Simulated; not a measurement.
For NiSi$_{2}$ (Fm-3m), PBEsol, DFPT electron-phonon coupling, linearised Boltzmann equation run with an electronic-structure code gives a transport coupling λ_tr = 0.315 and a Drude plasma energy ħω_p = 5.52 eV.

Question: Estimate the resistivity at 300 K from the high-temperature formula ρ = 2π λ_tr k_B T / (ħ ε₀ ω_p²), and say how the full Boltzmann solution compares.

Answer: The scattering rate is 1/τ = 2π λ_tr k_B T/ħ = 7.77e13 s⁻¹ and ω_p = 8.39e15 s⁻¹, so ρ ≈ 12.5 μΩ·cm. The Boltzmann solution gives 11.2 μΩ·cm, 0.90 times the estimate; it lies lower because k_BT is not large against the phonon energies and the solution lets the distribution adjust.

A metal at this level (no band gap). Only scattering by harmonic phonons is included (no impurities, grain boundaries, electron-electron scattering or thermal expansion). Spin-orbit coupling is left out. The self-energy correction of the phonons between q points moved λ by less than 3 %. The run warned that the eigensolver left some states short of its tolerance. Halving the electron mesh (28x28x28) moves the resistivity by up to 4 % at 300 K, the coupling by up to 3 %. Smearing 0.20 eV; phonons on a 5x5x5 q mesh, which this run doesn't test.

Treated as nonmagnetic (a ferromagnetic start lost its moment, other orders weren't tried): NiSi2 (Fm-3m).
